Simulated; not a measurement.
```
CELL_PARAMETERS angstrom
      9.65471     0.00000    -1.44120
      0.00000     5.09764     0.00000
      0.15032     0.00000     5.44156
ATOMIC_POSITIONS crystal
  Zr 0.12268 0.46952 0.73138
  Zr 0.65420 0.46714 0.70754
  Zr 0.36829 0.53445 0.28920
  Si 0.87321 0.53322 0.26699
  Zr 0.36829 0.96555 0.78920
  Si 0.87321 0.96678 0.76699
  Zr 0.12268 0.03048 0.23138
  Zr 0.65420 0.03286 0.20754
  O  0.00432 0.16767 0.87777
  O  0.53062 0.21937 0.88329
  O  0.48301 0.79437 0.11552
  O  0.96178 0.77572 0.16374
  O  0.48301 0.70563 0.61552
  O  0.96178 0.72428 0.66374
  O  0.00432 0.33233 0.37777
  O  0.53062 0.28063 0.38329
  O  0.22361 0.75086 0.98003
  O  0.73882 0.83232 0.88689
  O  0.25892 0.25664 0.03971
  O  0.78055 0.33713 0.05793
  O  0.25892 0.24336 0.53971
  O  0.78055 0.16287 0.55793
  O  0.22361 0.74914 0.48003
  O  0.73882 0.66768 0.38689
```

Methods: PBE (plane waves to 420 eV, PAW); HSE06 (plane waves to 420 eV, PAW). Geometries and values that name no level are of the first. No spin–orbit coupling; PBE gaps are too small against experiment. Its k-point mesh 2×4×4, Fermi–Dirac width 0.01 eV. HSE06 ran on meshes of its own (2×3×3); its edges and gaps are taken over the mesh and over extra points off it, mostly where PBE has its edges.

Q: Give the composition and order of this alloy cell, and its volume, bond lengths and gap.

A: A 24-atom cell of (Zr,Si)O2 started in the monoclinic (baddeleyite) structure, site fractions Zr 0.750, Si 0.250, short-range order +0.05 among the nearest mixed sites of the first mixed sublattice (0 is random, a negative value favours unlike neighbours), space group Pc at the end, its cell sheared by up to 3° against the end member's.
| Quantity | Value |
|---|---|
| volume per atom | 11.20 Å³ |
| O–Zr bonds (within 1.22 times the sum of covalent radii) | 2.180 Å on average, from 2.037 to 2.356 (42) |
| O–Si bonds (within 1.22 times the sum of covalent radii) | 1.678 Å on average, from 1.646 to 1.693 (8) |
| check of the structure type | not passed: over a tenth of the atoms count other neighbours than the ideal type within 1.2 times their shortest bond (scaled by covalent radii), so no mixing enthalpy is given |
| PBE gap over the mesh and listed points off it | 3.57 eV |
| HSE06 gap (2×3×3 mesh) | 5.22 eV |
